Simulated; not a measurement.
Levels about the gap of amorphous Ge22O40 (62 atoms in a cell of 1033 Å³, 3.60 g/cm³; zone centre alone, so wide bands show as single levels with stretches between that a denser mesh fills), at the geometry that PBE relaxed, where it gives 0.0 GPa on a denser mesh. The participation number counts the atoms over which a state spreads; weights are charges in smoothed Voronoi cells. The levels come from a single point, so bond lengths are those of that geometry. Method of the levels: PBE, scalar-relativistic without spin-orbit coupling. Sampling: the zone centre alone; Fermi-Dirac width 0.02 eV; no spin polarisation. The usual formal charges leave 8 electrons over, so the level spacing at the Fermi energy parts defect or band states and needn't be the band gap. At PBE the levels at the filled edge of the gap are localised (band-tail or defect states).

A CHGNet melt-quench gave the starting glass, which DFT then relaxed. O atoms were pushed apart under 1.9 Å during the dynamics, to hinder bonds among them. The hot cell started wider than the set density and was brought back towards it in steps. It is the lowest in DFT energy of 2 quenches. It is a model cell: composition and starting density were chosen by hand, and all elements were melted together. No dispersion term was used. A short ab initio anneal came between quench and relaxation. Its density started from a set value of 3.78 and ended at 3.60 g/cm³. The quench (nominally 420 K/ps over its main leg) was far faster than any real one, so the model tends to hold more defects than a real film. One small periodic cell is one sample of the glass; other quenches scatter about these values. Volume and shape were free in the relaxation.

```json
[
 {"E - E(highest filled), eV": "-1.55", "filling": "filled", "participation number": "10.6", "largest on": "O, 2 neighbours", "weight O": "0.95", "weight Ge": "0.05"},
 {"E - E(highest filled), eV": "-1.34", "filling": "filled", "participation number": "8.0", "largest on": "O, 2 neighbours", "weight O": "0.85", "weight Ge": "0.15"},
 {"E - E(highest filled), eV": "-1.29", "filling": "filled", "participation number": "7.6", "largest on": "O, 2 neighbours", "weight O": "0.86", "weight Ge": "0.14"},
 {"E - E(highest filled), eV": "-1.11", "filling": "filled", "participation number": "6.5", "largest on": "O, 2 neighbours", "weight O": "0.81", "weight Ge": "0.19"},
 {"E - E(highest filled), eV": "-0.54", "filling": "filled", "participation number": "9.5", "largest on": "Ge, 3 neighbours", "weight O": "0.60", "weight Ge": "0.40"},
 {"E - E(highest filled), eV": "-0.20", "filling": "filled", "participation number": "7.7", "largest on": "Ge, 3 neighbours", "weight O": "0.54", "weight Ge": "0.46"},
 {"E - E(highest filled), eV": "0.00", "filling": "filled", "participation number": "6.2", "largest on": "Ge, 4 neighbours", "weight O": "0.52", "weight Ge": "0.48"},
 {"E - E(highest filled), eV": "1.88", "filling": "empty", "participation number": "49.2", "largest on": "Ge, 4 neighbours", "weight O": "0.59", "weight Ge": "0.41"},
 {"E - E(highest filled), eV": "2.72", "filling": "empty", "participation number": "37.0", "largest on": "Ge, 4 neighbours", "weight O": "0.57", "weight Ge": "0.43"},
 {"E - E(highest filled), eV": "2.93", "filling": "empty", "participation number": "37.3", "largest on": "Ge, 3 neighbours", "weight O": "0.56", "weight Ge": "0.44"},
 {"E - E(highest filled), eV": "3.25", "filling": "empty", "participation number": "35.0", "largest on": "Ge, 4 neighbours", "weight O": "0.57", "weight Ge": "0.43"},
 {"E - E(highest filled), eV": "3.36", "filling": "empty", "participation number": "34.3", "largest on": "Ge, 3 neighbours", "weight O": "0.55", "weight Ge": "0.45"},
 {"E - E(highest filled), eV": "3.53", "filling": "empty", "participation number": "40.3", "largest on": "Ge, 4 neighbours", "weight O": "0.56", "weight Ge": "0.44"},
 {"E - E(highest filled), eV": "3.71", "filling": "empty", "participation number": "12.7", "largest on": "Ge, 3 neighbours", "weight O": "0.47", "weight Ge": "0.53"}
]
```

Most localised among these is the filled level at +0.00 eV, on a Ge atom, which has 4 neighbours (O 1.87 Å, O 2.08 Å, O 2.11 Å, O 2.39 Å).
